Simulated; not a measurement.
An input (PBE (plane waves to 420 eV, PAW, no spin-orbit coupling)):

Input:
```yaml
crystal:
  lattice:
    - [0.028457515, 3.3090133691, 3.3090133691]
    - [3.3090133691, 0.028457515, 3.3090133691]
    - [3.3374708841, 3.3374708841, 0]
  atoms:
    - { symbol: Cd, position: [0, 0, 0] }
    - { symbol: Te, position: [0.25, 0.25, 0.25] }
basis: { ecutwfc: 420, ecutrho_ratio: 4, xc_grid: 2, fft_grid_basis: typed }
kpoints: { mp_grid: { grid: [9, 9, 9] } }
hamiltonian:
  xc: pbe
  dispersion: none
  pseudopotentials: { kind: paw }
scf: { occupations: { method: fermi_dirac, width: 0.05 }, convergence: { dr2_threshold: 0.0000000002 } }
relax: { f_tol: 0.005, max_steps: 50 }
output: { forces: true, stress: true }
checkpoint: { write: state.ck, write_every: 1000 }
```

Question: Which symmetry and how many k-points will the program report, and about how many plane waves at Γ?

Answer: Space group Imm2 (ITA 44) with 4 operations, k-points 125 of 729, and 1423 plane waves at Γ.

The cells carry an imposed strain or load. Whether these cells are dynamically stable was not tested. The cell was made from CdTe in the zinc blende structure (space group F-43m, No. 216) by this change: tensor shear ε_xy = +0.86 %.
